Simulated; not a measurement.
A 48-atom cell of Os vacancy + O interstitial in hcp Os, charge 0, off equilibrium (a step of a relaxation). These are PBE, PAW (plane waves to 420 eV) values and carry that method's errors. 4×4×4 shifted k-points, no spin polarisation. The relaxation began with the Os atoms on host sites and the O atom off centre in the vacancy, which leaves the cell without symmetry (P1). No random moves were made. Other starts of this defect can end lower.

```
48
Lattice="8.263 0.000 0.000 0.000 9.541 0.000 0.000 0.000 8.693" Properties=species:S:1:pos:R:3 pbc="T T T"
Os    -0.023     3.183     3.252
Os     1.376     0.772     3.256
Os     1.352     4.044     1.060
Os    -0.015     1.586     5.470
Os    -0.015     3.138     7.588
Os     1.337     0.803     7.587
Os     1.358     3.977     5.452
Os     0.005     6.353     1.092
Os    -0.012     7.977     3.256
Os     1.384     5.608     3.289
Os     1.372     8.686     1.068
Os    -0.004     6.369     5.441
Os    -0.006     7.981     7.621
Os     1.376     5.563     7.609
Os     1.377     8.743     5.449
Os     2.822     1.533     1.063
Os     2.812     3.209     3.313
Os     4.171     0.780     3.288
Os     4.152     3.991     1.088
Os     2.747     1.571     5.452
Os     2.728     3.165     7.575
Os     4.126     0.791     7.613
Os     4.137     3.964     5.439
Os     2.740     6.374     1.090
Os     2.748     7.967     3.268
Os     4.142     5.572     3.264
Os     4.130     8.755     1.091
Os     2.754     6.366     5.438
Os     2.758     7.948     7.604
Os     4.139     5.563     7.602
Os     4.134     8.747     5.440
Os     5.502     1.588     1.082
Os     5.533     3.164     3.254
Os     6.883     0.793     3.295
Os     6.832     3.996     1.065
Os     5.523     1.585     5.443
Os     5.527     3.169     7.616
Os     6.922     0.818     7.614
Os     6.884     3.977     5.446
Os     5.549     6.377     1.085
Os     5.509     7.946     3.260
Os     6.903     5.558     3.269
Os     6.892     8.768     1.082
Os     5.512     6.361     5.435
Os     5.509     7.956     7.607
Os     6.891     5.573     7.596
Os     6.884     8.756     5.433
O      0.929     2.118     1.751
```

Task: Which atoms (counted from 1) feel the largest forces, and how much energy is released by the end of this relaxation?

Result: 
| atom | Fx | Fy | Fz | size (eV/Å) |
|---|---|---|---|---|
| O48 | -1.33 | -0.78 | -1.51 | 2.15 |
| Os4 | 0.12 | -0.02 | -0.66 | 0.67 |
| Os5 | 0.00 | 0.59 | 0.21 | 0.63 |
| Os6 | 0.53 | -0.23 | 0.15 | 0.60 |
| Os11 | 0.27 | 0.44 | 0.28 | 0.59 |
| Os21 | 0.17 | 0.15 | 0.52 | 0.56 |
Relaxation lowers the energy by 1.36 eV.
